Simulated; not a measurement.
# Rock-salt TaC

The numbers are results of r²SCAN (plane waves, PAW), not measurements.

Run with plane-wave cutoff 500 eV, 14×14×1 k mesh (along the axes of the cell as run), Fermi–Dirac smearing 0.05 eV, scalar-relativistic PAW data made under PBE.

Cell: relaxed at this level.

surface energy of the (100) face: 1.62 J/m²
work function of the (100) face: 3.56 eV

The slab of 12 atoms is relaxed and unreconstructed.

Spin–orbit coupling is not included.

Static lattice: no zero-point or thermal effects.

Cost on a shared machine: very roughly 11 core-minutes.
